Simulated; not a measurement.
## AlP, thickness series

Consider AlP in the zinc blende structure (space group F-43m, No. 216; a = 5.479 Å). Axes: x, y, z lie along the cube axes.

Free-standing slabs (2 atom(s) a layer) normal to [110] with 15 Å of vacuum; in-plane cell held at bulk. The atoms were relaxed and the slabs kept their starting symmetry: odd layer counts keep a mirror plane at mid-slab, so the single layer stays flat and could not buckle.

Calculations: plane-wave PAW DFT at the r2SCAN level (unnamed code 500 eV), scalar-relativistic without spin-orbit coupling.

Notes on the quantities. excess energy per area of both faces: slab less bulk energy over the cell's area: twice a surface energy.

```csv
variant,excess energy per area of both faces,smallest direct gap,band gap,thickness between the outermost nuclei
base,–,3.91 eV,1.93 eV,–
1 layer,–,–,0.67 eV,–
2 layers,1.64 J/m²,2.89 eV,2.66 eV,2.26 Å
3 layers,2.20 J/m²,0.83 eV,0.71 eV,4.21 Å
4 layers,[?],2.12 eV,1.78 eV,6.17 Å
5 layers,2.08 J/m²,1.61 eV,1.39 eV,8.08 Å
6 layers,2.07 J/m²,2.00 eV,1.63 eV,10.03 Å
7 layers,2.08 J/m²,[?],1.42 eV,11.96 Å
```

Complete the table.


- 4 layers, excess energy per area of both faces: 2.05 J/m²
- 7 layers, smallest direct gap: 1.72 eV

Slab and bulk use different k-meshes, which limits the precision of the excess energy. Gaps are read on the SCF mesh and a high-symmetry path. No phonon test of stability was made.
